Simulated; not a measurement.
Consider CsPbCl3 in the cubic perovskite structure (space group Pm-3m, No. 221; a = 5.736 Å). Axes: x, y, z lie along the cube axes.

Method: PBE (plane waves to 420 eV, PAW, no spin-orbit coupling).

For the base:

- Shortest interatomic distance: 5.419 bohr
- Valley order: R along ⟨111⟩ 2.21 eV; Γ 3.67 eV
- Hole mass: 0.22 mₑ (at R)

It is then changed as follows: uniaxial strain ε_yy = −0.94 %, all other strain components held at zero; the atoms relax in the strained cell.

### Question
What happens to the stress?

### Answer
The stress (xx, yy, zz, yz, xz, xy; compression positive) amounts to (0.08, 0.49, 0.08, 0.00, 0.00, 0.00) GPa.

### Question
How does this affect the shortest interatomic distance?

### Answer
The shortest interatomic distance shrinks by 0.051 bohr to 5.368 bohr.

### Question
How does this affect the valley order?

### Answer
The valley order (the lowest conduction-band minima on the path, energy above the VBM, named in the base's zone) becomes R along [111] 2.15 eV; Γ 3.63 eV (base: R along ⟨111⟩ 2.21 eV; Γ 3.67 eV).

### Question
Predict the new hole mass.

### Answer
The hole mass changes from 0.22 mₑ (at R) to 0.20 mₑ along y, 0.22 mₑ across (at R).

Spin-orbit coupling, missing from the scalar runs, can matter with Pb. The levels and masses belong to the bands next to the band gap. Masses are band curvatures over ±0.01 Å⁻¹ around the edge. Whether these cells are dynamically stable was not tested. Many cubic perovskites are stable only at high temperature; tilts and polar distortions were not tested. This is not the structure that CsPbCl3 has at room temperature and ambient pressure.

The program is a quantum-chemistry and plane-wave code.
